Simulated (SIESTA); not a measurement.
SIESTA run on Ca (Fm-3m, 1 atom in the cell): relaxation of cell and atoms.

Computed with GGA PBEsol, numerical atomic orbitals TZP, PseudoDojo PBEsol standard norm-conserving potentials (rewritten from UPF to PSML) (SIESTA).

The change in words: atoms on their sites; MeshCutoff: 400 Ry → 200 Ry; MD.TypeOfRun: default → CG; MD.Steps: default → 40; MD.MaxForceTol: default → 0.02 eV/Ang; MD.VariableCell: default → true; MD.MaxStressTol: default → 0.05 GPa. Reference geometry:
```
Ca
1.0
    0.00000     2.79837     2.79837
    2.79837     0.00000     2.79837
    2.79837     2.79837     0.00000
Ca
1
Direct
  0.00000   0.00000   0.00000
```

Reference input (self-consistent single point, DFT, GGA PBEsol, numerical atomic orbitals TZP, PseudoDojo PBEsol standard norm-conserving potentials (rewritten from UPF to PSML)): XC.functional = GGA; XC.authors = PBEsol; potentials = PseudoDojo PBEsol standard; PAO.BasisSize = TZP; PAO.EnergyShift = 0.005 Ry; MeshCutoff = 400 Ry; kgrid.MonkhorstPack = 10 10 10; OccupationFunction = MP; OccupationMPOrder = 0; ElectronicTemperature = 1160.45 K; MaxSCFIterations = 150; SCF.Mixer.Method = Pulay. This run's input differs from it in these lines:

```diff
@@ -24,3 +24,3 @@
 PAO.EnergyShift              0.005 Ry
-MeshCutoff                   400 Ry
+MeshCutoff                   200 Ry
 %block kgrid.MonkhorstPack
@@ -40,2 +40,7 @@
 Diag.ParallelOverK           true
+MD.TypeOfRun                 CG
+MD.Steps                     40
+MD.MaxForceTol               0.02 eV/Ang
+MD.VariableCell              true
+MD.MaxStressTol              0.05 GPa
 WriteForces                  true
```

Output, abridged:

```
        iscf     Eharris(eV)        E_KS(eV)     FreeEng(eV)     dDmax    Ef(eV) dHmax(eV)
   scf:    1    -1047.739711    -1050.485797    -1050.489417  1.596947 -3.365669  1.830812
   scf:    2    -1050.501793    -1050.493851    -1050.497472  0.026118 -3.373019  1.602058
   scf:    3    -1050.539540    -1050.519149    -1050.522810  0.163455 -3.422505  0.017051
   scf:    4    -1050.518882    -1050.519028    -1050.522696  0.009338 -3.427945  0.108898
   scf:    5    -1050.519250    -1050.519149    -1050.522813  0.010213 -3.425222  0.005273
mix: Pulay -- inversion failed, > SVD [rank/size] 2 / 4
   scf:    6    -1050.519150    -1050.519150    -1050.522813  0.000518 -3.425083  0.000054
mix: Pulay -- inversion failed, > SVD [rank/size] 2 / 5
   scf:    7    -1050.519150    -1050.519150    -1050.522813  0.000008 -3.425083  0.000035
SCF Convergence by DM+H criterion
max |DM_out - DM_in|         :     0.0000080433
max |H_out - H_in|      (eV) :     0.0000352104
SCF cycle converged after 7 iterations

Using DM_out to compute the final energy and forces

siesta: E_KS(eV) =            -1050.5191

siesta: E_KS - E_eggbox =     -1050.5191

siesta: Atomic forces (eV/Ang):
     1   -0.000000   -0.000000   -0.000000
   Tot   -0.000000   -0.000000   -0.000000
   Max    0.000000
   Res    0.000000    sqrt( Sum f_i^2 / 3N )
   Max    0.000000    constrained

Stress tensor Voigt[x,y,z,yz,xz,xy] (kbar):      -24.17      -24.17      -24.17       -0.09       -0.09       -0.09
(Free)E + p*V (eV/cell)    -1049.8616
Target enthalpy (eV/cell)    -1050.5228

siesta: Stress tensor (static) (eV/Ang**3):
        -0.015087   -0.000055   -0.000055
   [... lines left out ...]
siesta: Pressure (static):         24.17160021  kBar
siesta: Pressure (total):         24.17160021  kBar
No target stress found, assuming hydrostatic MD.TargetPressure.
Target stress (kBar)
outcell: Cell volume (Ang**3)        :     49.7570
        iscf     Eharris(eV)        E_KS(eV)     FreeEng(eV)     dDmax    Ef(eV) dHmax(eV)
siesta: Pressure (static):         -0.08185341  kBar
siesta: Pressure (total):         -0.08185341  kBar
outcell: Cell volume (Ang**3)        :     49.7570
siesta: FreeEng =     -1050.562782
   [... lines left out ...]
siesta:     0.000051   -0.000046   -0.000046
siesta:    -0.000046    0.000051   -0.000046
siesta:    -0.000046   -0.000046    0.000051

siesta: Cell volume =         49.757038 Ang**3

siesta: Pressure (static):
siesta:                Solid            Molecule  Units
siesta:          -0.00000056         -0.00000056  Ry/Bohr**3
siesta:          -0.00005109         -0.00005109  eV/Ang**3
siesta:          -0.08185341         -0.08185341  kBar
```

The run converged. 

Summary of the result:
```
Quantity                                                                                                 Result
------------------------------------  -------------------------------------------------------------------------
Free energy E − TS                                                                                -1050.5628 eV
Fermi level (on the code's own zero)                                                                   -3.30 eV
Pressure                                                                                              -0.01 GPa
Final cell                            a = 4.129 Å, b = 4.129 Å, c = 4.129 Å, α = 59.98°, β = 59.98°, γ = 59.98°
Final volume per atom                                                                                  49.76 Å³
Relaxation steps                                                                                              5
```

The starting cell has typed, rounded lattice constants, without a prior relaxation at this level. Its lattice was rescaled by up to half a per cent. The TZP basis made here for Ca has only s and p functions. Without d functions the relaxed volume comes out far too large, so it is no converged PBEsol value. The angles of 59.98° instead of the 60° of fcc are noise of the real-space mesh, not a distortion of the crystal.
